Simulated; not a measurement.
Start of a relaxation of wurtzite ZnS, (0001) cell, strained to CdS (ZnS held in this type, which need not be the stable form; held in plane at the lattice of CdS):

```xyz
4
Lattice="4.1963 0.0000 0.0000 -2.0981 3.6341 0.0000 0.0000 0.0000 5.8883" Properties=species:S:1:pos:R:3 pbc="T T T"
Zn     0.0000     2.4227     0.0000
S      0.0000     2.4227     2.2140
Zn     2.0981     1.2114     2.9441
S      2.0981     1.2114     5.1581
```

Method: PBE (plane waves to 420 eV, PAW). Spin–orbit coupling is left out. Its k-point mesh 9×9×5, Fermi–Dirac width 0.01 eV.

Held fixed: cell quantities a, b, angles; free forces relaxed under 0.01 eV/Å.

**Question.** What does it relax into, and how much energy is released?

**Answer.** The energy falls by 0.118 eV, and the end has space group P6_3mc, which the start had and the run cannot lower.

```xyz
4
Lattice="4.1963 0.0000 0.0000 -2.0981 3.6341 0.0000 0.0000 0.0000 6.0056" Properties=species:S:1:pos:R:3 pbc="T T T"
Zn     0.0000     2.4227    -0.0508
S      0.0000     2.4227     2.3089
Zn     2.0981     1.2114     2.9519
S      2.0981     1.2114     5.3117
```
